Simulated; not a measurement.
Consider a 16-atom cell of (Al,Ga)As started in the zinc blende structure, site fractions Al 0.250, Ga 0.750, short-range order -0.11 among the nearest mixed sites of the first mixed sublattice (0 is random, a negative value favours unlike neighbours), space group Amm2 at the end, an ordered arrangement that its symmetry holds. Its start:

```xyz
16
Lattice="0.0039 5.7478 5.7478 5.7479 0.0042 5.7475 5.7482 5.7478 0.0039" Properties=species:S:1:pos:R:3 pbc="T T T"
Al    -0.0069    -0.0176    -0.0210
Ga     2.8768     2.8717     0.0084
Ga     2.8989     0.0280     2.8802
Ga     5.7359     2.8610     2.8836
Ga     0.0022     2.8671     2.8707
Ga     2.8439     5.7308     2.8963
Al     2.8748     2.8924     5.7334
Ga     5.7644     5.7528     5.7517
As     1.4313     1.4242     1.4211
As     4.3188     4.3325     1.4443
As     4.3139     1.4507     4.3468
As     7.1929     4.3207     4.3091
As     1.4295     4.3020     4.3212
As     4.3110     7.1799     4.3137
As     4.3091     4.3169     7.1872
As     7.2104     7.2112     7.1871
```

The mixing enthalpy is taken against the end members in the zinc blende type, relaxed in the same cell and mesh.

Methods: PBE (plane waves to 420 eV, PAW); PBE with spin-orbit coupling (plane waves to 420 eV, PAW). Geometries and values that name no level are of the first. Values not marked SOC have no spin–orbit coupling; PBE gaps are too small against experiment. Its k-point mesh 4×4×4, Fermi–Dirac width 0.01 eV.

```csv
end member,weight,volume per atom (Å³),PBE gap (eV)
AlAs,0.250,23.52,1.51
GaAs,0.750,23.70,0.16
```

Task: Predict the alloy's volume, bond lengths, mixing enthalpy and gap.

Result: 
| Property | Result |
|---|---|
| volume per atom | 23.65 Å³ |
| As–Ga bonds (within 1.22 times the sum of covalent radii) | 2.488 Å on average, from 2.487 to 2.489 (24) |
| Al–As bonds (within 1.22 times the sum of covalent radii) | 2.480 Å on average, from 2.479 to 2.481 (8) |
| mixing enthalpy per site of the mixed sublattice | 5 meV |
| departure of the mean lattice parameter from Vegard's line | under 0.15 %, inside the noise of the relaxations |
| PBE gap over the mesh and listed points off it | 0.45 eV |
| PBE+SOC gap over the mesh and listed points off it | 0.35 eV |
